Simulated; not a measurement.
Start of a relaxation of SnSe2 on SnSe2 on SnSe2 (SnSe2 octahedral (1T); facing atoms over hollows or bridges):

```yaml
crystal:
  lattice:
    - [3.82388, 0.00000, 0.00000]
    - [-1.91194, 3.31158, 0.00000]
    - [0.00000, 0.00000, 33.74000]
  atoms:
    - { symbol: Se, position: [0.66667, 0.33333, 0.26675] }
    - { symbol: Sn, position: [0.00000, 0.00000, 0.31387] }
    - { symbol: Se, position: [0.33333, 0.66667, 0.36100] }
    - { symbol: Se, position: [0.66667, 0.33333, 0.45287] }
    - { symbol: Sn, position: [0.33333, 0.66667, 0.50000] }
    - { symbol: Se, position: [0.00000, 0.00000, 0.54713] }
    - { symbol: Se, position: [0.66667, 0.33333, 0.63900] }
    - { symbol: Sn, position: [0.00000, 0.00000, 0.68613] }
    - { symbol: Se, position: [0.33333, 0.66667, 0.73325] }
```

Computed with PBE+D3(BJ) (plane waves to 420 eV, PAW). No spin–orbit coupling. Its k-point mesh 9×9×1, Fermi–Dirac width 0.01 eV. A dipole correction is on.

Held fixed: the whole cell; free forces relaxed under 0.012 eV/Å.

What does it relax into, and how much energy is released?

The energy falls by 0.027 eV, and the end has space group P3m1, which the start had and the run cannot lower; the largest move of an atom within the cell is 0.261 Å (Se7).

```yaml
crystal:
  lattice:
    - [3.82388, 0.00000, 0.00000]
    - [-1.91194, 3.31158, 0.00000]
    - [0.00000, 0.00000, 33.74000]
  atoms:
    - { symbol: Se, position: [0.66667, 0.33333, 0.27369] }
    - { symbol: Sn, position: [0.00000, 0.00000, 0.32114] }
    - { symbol: Se, position: [0.33333, 0.66667, 0.36863] }
    - { symbol: Se, position: [0.66667, 0.33333, 0.45258] }
    - { symbol: Sn, position: [0.33333, 0.66667, 0.50015] }
    - { symbol: Se, position: [0.00000, 0.00000, 0.54755] }
    - { symbol: Se, position: [0.66667, 0.33333, 0.63126] }
    - { symbol: Sn, position: [0.00000, 0.00000, 0.67882] }
    - { symbol: Se, position: [0.33333, 0.66667, 0.72618] }
```
